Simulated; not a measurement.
**InN: alloy series**

The reference is InN in the zinc blende structure (space group F-43m, No. 216; a = 4.9866 Å).

The other end (x = 1) is GaN in the zinc blende structure (space group F-43m, No. 216): 11.38 Å³/atom, gap 1.70 eV; this end may not be an ambient phase.

Ga replaces a fraction x of In; each row is one arrangement (x, atoms in the cell, starting space group or random), fully relaxed.

Computed with DFT with PBEsol, PAW potentials and a 420 eV plane-wave cutoff, without spin-orbit coupling.

Candidates:
(a) x(Ga) = 0.75, 8 atoms, I-42m
(b) x(Ga) = 0.25, 8 atoms, Amm2
(c) x(Ga) = 0.667, 6 atoms, Imm2

Base values:

| Item | Result |
|---|---|
| Volume per atom | 15.50 Å³ |

Q: Order them by volume per atom, lowest first.

A: (a) x(Ga) = 0.75, 8 atoms, I-42m (12.30 Å³), (c) x(Ga) = 0.667, 6 atoms, Imm2 (12.61 Å³), (b) x(Ga) = 0.25, 8 atoms, Amm2 (14.42 Å³)

These are small ordered cells, not random alloys; other orderings at the same x differ. No phonon test of stability was made. The final runs are not spin-polarised. This is not the structure that InN has at room temperature and ambient pressure. This is not the structure that GaN has at room temperature and ambient pressure.
